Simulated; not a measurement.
# A computed series for Mg: element substitutions

The reference is Mg (space group R-3m, No. 166; a = 3.170 Å, c = 23.333 Å (hexagonal axes); a cell from a computed database, its experimental status unchecked).

Each row replaces one element on all its sites; cell and atoms are relaxed.

The values are results of PBEsol, no spin-orbit coupling, not measurements.

```csv
change,c/a ratio,lattice parameter a
base,7.361,3.170 Å
Mg → Na,7.331,3.722 Å
Mg → Ca,7.419,3.849 Å
Mg → Sr,___,___
```

Question: What belongs in the blanks?

Answer: 
- Mg → Sr, c/a ratio: 7.379
- Mg → Sr, lattice parameter a: 4.189 Å

Stability against distortions was not tested. As relaxed here, Ca and Sr are hypothetical phases, not in the database extracts checked. Na is known to form this nine-layer (samarium-type) stacking at low temperature. This is not the structure that Mg has at room temperature and ambient pressure.
